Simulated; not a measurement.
Take ZnGeP$_{2}$ in the chalcopyrite structure (space group I-42d, No. 122; a = 5.500 Å, c = 10.845 Å) as the base. Axes: x, y, z lie along a, b, c of the conventional cell.

Level of theory: plane-wave PAW DFT at the PBE level (unnamed code 420 eV), no SOC.

The change: tensor shear ε_xz = +1.20 % (engineering shear γ = 0.0240); the atoms relax in the strained cell.

Q: Predict the stress tensor and what it implies for the stiffness.

A: Stress of the strained cell less that of the base (GPa, compression positive):
```
   0.03    0.00   -1.50
   0.00    0.00    0.00
  -1.50    0.00    0.03
```

Then −Δσ/γ with γ = 2ε = 0.0240 gives relaxed-ion elastic constants: C55 ≈ 63 GPa.

Stability against distortions was not tested.
